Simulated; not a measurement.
# One system, several functionals: SiC (wurtzite, 2H), pyramidal I {10-11} plane, cut in the gap of 0.50 Å between C and Si layers, slip along 1/3<11-20>

Plane waves (420 eV; r2SCAN 500 eV), PAW. Every level runs on PBE's geometry and lattice, references too; where a level's own lattice differs, its energies carry a bias. One fault in a tilted cell, atoms relaxed along the normal alone, height held. The relaxation kept the symmetry of its start, so a lower minimum of less symmetry isn't excluded. Γ-centred 9×5×2 mesh, Fermi-Dirac smearing of 0.05 eV. Spin-orbit coupling is left out.

```csv
level,"highest fault energy of the shifts 1/6, 1/3, 1/2 and 2/3 (J/m²)",pressure of the bulk reference at PBE's lattice (GPa),cost of a single point against PBEsol's (rough)
LDA,?,?,1
PBEsol,7.97,?,1
PBE,8.06,0.0,like PBEsol
r2SCAN,8.62,-3.5,2
```

**Question.** Some entries are withheld; supply them.

**Answer.** 
- LDA, highest fault energy of the shifts 1/6, 1/3, 1/2 and 2/3 (J/m²): 7.99
- LDA, pressure of the bulk reference at PBE's lattice (GPa): -7.5
- PBEsol, pressure of the bulk reference at PBE's lattice (GPa): -3.4
